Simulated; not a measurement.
The parent structure is C in the graphite type structure (space group P6_3/mmc, No. 194; a = 2.458 Å, c = 6.563 Å; layered, stacked along the Cartesian z axis). Axes: x lies along a and z along c of the hexagonal cell.

Computed with PBEsol-D3(BJ), no SOC.

Base values:

| Quantity | Result |
|---|---|
| Pressure | 0.0 GPa |

One thing is altered: the symmetric strain tensor [0.0036 0.0086 0.0063; 0.0086 -0.0190 -0.0050; 0.0063 -0.0050 -0.0009]; the atoms relax in the strained cell.

Task: How does this affect the pressure?

Result: The pressure (mean of the normal stresses, compression positive) goes from zero to 7.4 GPa.

Task: Estimate the effect on the energy relative to the base.

Result: The energy rises by 14 meV/atom.

No phonon test of stability was made.
